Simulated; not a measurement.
Consider this model of liquid or glassy (it is in mid-quench) Si$_{51}$N$_{54}$. The frame is taken from the quench, at a set temperature of 1485 K (mean kinetic temperature of the ramp that ends there 1829 K), run with the CHGNet potential and a short-range wall. N atoms were pushed apart under 1.9 Å during the dynamics, to hinder bonds among them. The volume is set by the preparation, not predicted. It is a model cell: composition and starting density were chosen by hand, and all elements were melted together. Formal charges leave 42 electrons over. Levels lie close to the Fermi energy in this frame, and no moments were tried. The stretch lasted under a few ps.

```xyz
105
Lattice="10.8646 0.0000 0.0000 0.0000 10.8646 0.0000 0.0000 0.0000 10.8646" Properties=species:S:1:pos:R:3 pbc="T T T"
Si     3.4828     5.3750     9.1543
Si     6.2939     7.9751     3.5694
Si     5.0415     3.2225     4.8573
Si     6.8203     0.5629     7.6267
Si     0.6428     6.1040     2.7876
Si     7.2601     8.6435     6.7830
Si     3.7623     7.8764     0.6433
Si    10.0532     8.3774     5.8962
Si     2.3379     2.2761     3.3192
Si    10.3141     6.1986     5.4359
Si     1.2923     0.7599     9.5597
Si     8.7236     4.8905     4.0615
Si     5.9998     4.5883     7.0211
Si     0.4421    10.5382     4.5356
Si     7.7636     6.3837     0.7720
Si     7.1566     2.6986     6.1847
Si    10.6051     2.9994     4.8902
Si     2.6811     0.2846     5.3339
Si     0.7489     3.3017     2.5388
Si     9.4737     8.0204     9.0445
Si     9.1701    10.4488     2.7556
Si     3.1955     2.6952     6.5603
Si     3.7724     6.2697     3.4902
Si     6.5917     6.2053     9.0891
Si     7.4544     3.7260     1.1329
Si     6.0744     9.6262     9.6742
Si     5.2320     5.7756     1.2368
Si     0.8415     6.6648     7.5474
Si     3.3170     7.7809     8.4783
Si     2.2221     7.9137     4.8085
Si     9.3951     5.0584     9.8171
Si     4.7412     7.3250     6.5379
Si     3.9583     1.6375     1.5269
Si     1.3574     4.1830    10.7901
Si     8.7598     7.4464     3.2045
Si    10.2220     0.5549     6.9601
Si     1.1335     6.8732    10.3383
Si     8.9650     4.5456     7.0585
Si     9.5979    10.8113    10.4897
Si     1.6027    10.4632     1.4976
Si     7.1979     1.0395     0.5423
Si     4.0489     3.7485     1.0210
Si     6.9189    10.4846     4.4979
Si     3.3605     1.7458    10.2850
Si     8.2341     2.4427     9.3886
Si     4.7819     2.6903     8.3062
Si     9.1248     8.1072     0.8278
Si    10.7828     2.1059     8.4910
Si     8.0945     1.7599     2.6501
Si     4.7704    10.0998     1.7621
Si     3.8175    10.5212     7.9609
N      5.5374    10.5815     8.2450
N      5.6543     1.0154     1.3175
N      7.2742    10.4662     6.0600
N      8.5202     6.5913     9.4689
N      3.6506     3.0639     2.4676
N      5.8237     4.0058     1.6272
N      5.0921     5.2471     8.5978
N      3.0182     0.3131     9.5151
N      8.3274     0.5078     3.8080
N      1.9906     6.9201     3.3241
N      7.4888     5.1101     7.6373
N      0.2709     5.2956     9.9276
N      0.0328     4.9404     4.2566
N      1.3407     2.5025     9.8994
N      9.5588     3.6302     8.6877
N      8.8858     0.8284     1.1670
N      0.5846     7.8970     8.9581
N      0.3904    10.5041     2.7553
N      8.3989     3.3833     2.7333
N      9.1167     9.0799    10.3121
N      2.6006     6.0901     7.8193
N      7.6330     2.0263     7.6693
N      9.1573     8.1446     7.2715
N      9.0104     7.3753     5.0862
N      0.0816     1.3978     5.6660
N      5.8234     9.7811     3.3197
N      7.1566     2.5918    10.5983
N      0.6494     7.3888     5.5531
N      7.2059    10.7721    10.0890
N      8.6125     4.7157     0.3945
N      6.2045     6.2296    10.8561
N      3.8054     7.5353     4.8727
N      8.6378     9.0247     2.2147
N      6.3629     7.7926     5.4719
N      7.2225     6.7990     2.5980
N     10.1327     6.8315     2.4686
N      2.9445     4.3951    10.3669
N      2.0458     9.6920     4.5884
N      6.4140     2.0069     4.7668
N      4.0248     6.7413     1.9335
N      2.2811     1.8695     4.9537
N      0.5149    10.5099    10.7753
N      2.8561     9.1339     1.1763
N      8.9041     3.4872     5.6522
N      9.5542     1.3660     9.4549
N     10.4019     9.9398     5.7396
N      1.0183     4.6223     1.4907
N      3.0936     0.8235     7.0666
N      6.4616     7.9967     8.6221
N      2.7584     0.7163     2.5442
N      5.1575     9.0456     0.3194
N     10.3981     5.6381     7.1701
N      0.6029     0.2797     8.1079
N      3.2278     6.9121    10.3021
```

Method: PBE, scalar-relativistic without spin-orbit coupling (plane waves to 420 eV, PAW). Sampling: the zone centre alone; Fermi-Dirac width 0.1 eV; no spin polarisation. One k-point is coarse where levels lie close to the Fermi energy, as here: forces can move by some tenths of an eV/Å on a denser mesh.

### Question
What static pressure (without the ions' kinetic part) does the frame have on this sampling and cutoff?

### Answer
2.23 GPa

### Question
What forces act on the atoms?

### Answer

```
atom     Fx     Fy     Fz
----  -----  -----  -----
Si1    0.46   1.31  -0.39
Si2   -0.97   1.26   2.78
Si3    0.43   0.18   0.14
Si4    1.52  -1.86  -1.47
Si5    2.25  -2.98  -0.59
Si6    0.91  -1.63   0.11
Si7    1.05   3.58   1.33
Si8   -0.23   2.31   1.26
Si9    2.35  -1.33   0.01
Si10   0.10  -3.72  -1.42
Si11   1.52  -5.65   2.44
Si12  -0.43  -3.40  -1.36
Si13  -2.93   0.35  -1.03
Si14   1.82   2.16  -2.79
Si15   0.68  -0.23  -0.80
Si16   0.59   0.99  -2.77
Si17   0.21  -1.51  -0.96
Si18   1.87  -1.04   2.07
Si19  -4.11  -0.51   0.24
Si20   1.02  -1.19  -3.15
Si21   4.94   1.09  -4.19
Si22  -0.24  -0.96  -0.93
Si23  -1.87  -0.06   3.83
Si24   1.20   1.66  -0.44
Si25   0.01  -2.11   0.86
Si26  -0.47  -3.29   0.79
Si27   0.28  -4.37   1.15
Si28   1.77  -0.10   2.19
Si29   0.72   0.79  -0.82
Si30  -2.75   0.96  -2.88
Si31   1.96   1.03  -0.85
Si32   1.09  -0.29  -3.78
Si33   1.58  -3.64   0.91
Si34  -2.51  -1.22  -2.64
Si35   0.43   0.44   2.45
Si36   0.35  -1.51  -1.57
Si37  -1.65   1.16   1.35
Si38   2.55  -0.11   3.15
Si39   0.87   0.74   1.38
Si40   0.69  -1.81  -0.49
Si41  -1.52  -0.46  -0.75
Si42   1.87   3.82  -2.42
Si43  -0.85   1.78  -3.69
Si44   1.59   2.64  -1.82
Si45   2.67   0.27  -4.23
Si46  -0.08   0.44   0.86
Si47   1.33   0.03   0.45
Si48  -1.23   3.24  -0.42
Si49  -1.06   1.08  -0.21
Si50   0.87   0.01  -1.14
Si51  -0.95  -1.35   3.04
N52   -2.87  -1.01   0.51
N53   -3.58  -2.14   1.74
N54   -0.31  -1.71   6.79
N55    1.22  -1.67   0.89
N56   -0.37  -0.17   2.24
N57   -0.24   2.88  -0.39
N58    1.41  -0.18   0.31
N59   -0.64  -1.20  -0.57
N60   -0.45  -0.18   0.78
N61    0.50  -0.23   1.21
N62   -1.04   1.42   0.99
N63    1.62   0.15   0.30
N64   -1.65   0.95   0.83
N65   -0.53  -0.59  -0.16
N66   -2.92   1.21  -0.01
N67    0.32  -2.67   1.28
N68   -1.44  -2.12  -2.16
N69   -4.77   0.09   2.58
N70   -0.08   2.40   0.24
N71    0.61   1.62  -0.21
N72   -2.59   1.54   0.07
N73   -0.35  -0.93   1.54
N74   -2.92   1.86   4.23
N75   -0.16  -0.67  -4.57
N76   -0.62   0.56  -3.19
N77   -0.78  -1.70  -1.04
N78   -0.15   0.72   1.38
N79    2.54   1.25   3.76
N80    1.39   1.13   0.05
N81   -1.50   2.19   1.62
N82    1.97   1.17  -1.57
N83    2.13  -1.21   2.58
N84    0.25  -2.58   0.50
N85   -0.54   0.44   1.65
N86   -0.67  -0.11   0.13
N87   -2.75   1.80  -1.33
N88    1.31  -1.24   1.06
N89    0.15   1.01   2.16
N90   -0.89  -0.28   1.11
N91    2.99   1.24  -2.99
N92    1.85   1.13   0.27
N93    1.41   2.12   1.33
N94   -2.17   4.37   2.45
N95    0.42   0.69  -0.11
N96   -1.14  -1.85   2.34
N97   -1.67   0.92   0.99
N98   -0.51   1.42   3.75
N99    0.13   0.59  -4.75
N100  -0.09   2.22  -1.35
N101   0.34  -0.77  -2.31
N102   1.14   0.01  -0.88
N103  -1.36  -0.86  -3.35
N104  -0.01   0.93   0.31
N105  -1.63  -0.90  -5.84
```
(forces in eV/Å)
